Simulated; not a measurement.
We consider TeO₂ (Pbca, No. 61), described by PBE-D4 (plane waves, PAW).

Run with plane-wave cutoff 520 eV, 6×6×4 k mesh (along the axes of the cell as run), Fermi–Dirac smearing 0.01 eV, scalar-relativistic PAW data made under PBE.

Response to compression and expansion:

Shape and atoms are relaxed at each volume.

```json
[
 {"V (Å³/atom)": "14.607", "P (GPa)": "1.90", "direct gap at Γ (eV)": "2.064"},
 {"V (Å³/atom)": "14.911", "P (GPa)": "0.84", "direct gap at Γ (eV)": "2.086"},
 {"V (Å³/atom)": "15.215", "P (GPa)": "0.00", "direct gap at Γ (eV)": "2.117"},
 {"V (Å³/atom)": "15.520", "P (GPa)": "-0.70", "direct gap at Γ (eV)": "2.150"},
 {"V (Å³/atom)": "15.824", "P (GPa)": "-1.25", "direct gap at Γ (eV)": "2.189"}
]
```

A straight line through the gaps at Γ against ln V gives a volume deformation potential dE_g(Γ)/d ln V of 1.6 eV: the gap at Γ narrows under compression.

Note: the bulk modulus comes from volumes at which shape and atoms were relaxed.

Spin–orbit coupling is not included.

The program is a code for electronic structure.
